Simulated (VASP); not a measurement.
**ZnS: transverse stress against strain**

ZnS (zinc blende, F-43m, 20.135 Å³/atom and stress up to 0.22 GPa in the relaxed cell, cube axes along x, y and z) under an equal strain ε along x and y, with z held. PBE in VASP (plane waves, PAW), 480 eV, 10×10×10 Γ-centred mesh, Gaussian smearing 0.05 eV; ions are relaxed, or left where forces stay under 0.02 eV/Å, within the symmetry of each cell. Stress is positive for a compressed cell.

Here s stands for strain and y for stress zz.

| strain (%) | stress zz (GPa) |
|---|---|
| -1.50 | 2.08 |
| -1.00 | 1.42 |
| -0.50 | 0.80 |
| 0.00 | 0.22 |
| 0.50 | -0.34 |
| 1.00 | -0.86 |
| 1.50 | -1.35 |
| 3.00 | ? |

The 7 complete rows are fitted with a straight line, y against s. Means: s 0, y 0.281. About the means, the sum of products is -7.9950 and the sum of squares of s is 7.0000; the slope is their ratio. Least squares gives y = 0.281 - 1.1421·s. Residuals (row less fit): 0.086, -0.003, -0.052, -0.061, -0.050, 0.001, 0.082; standard error 0.068 (degrees of freedom: 5). The slope gives the elastic constant 2C12 = 114 ± 3 GPa (± standard error of the fit, which holds the terms cut off).

Problem. Predict the withheld y at s = 3.00 from the fit, and compare with the calculation.

Solution. y = 0.281 - 1.1421 × 3.0 = -3.145 GPa. The calculation gives -2.66 GPa, 0.485 GPa above the prediction (10.2 % of the range of y in the table). The row lies outside the fitted rows, so this is an extrapolation. From the scatter of the fitted rows alone, a prediction at this place has a standard error of 0.106 GPa, so the miss is 4.6 times that.

A polynomial of degree 2 through the 12 other runs of the series gives -2.63 there, so most of the miss is curvature that the fit leaves out. Rows are the converged runs of the series near zero and its far end, less any whose ions stayed unrelaxed beside relaxed ones; series whose fitted rows scatter by over a few per cent of the range, as at a crossing or softening among them, aren't shown in this form. Most that stay on the fit to the last digits aren't either.
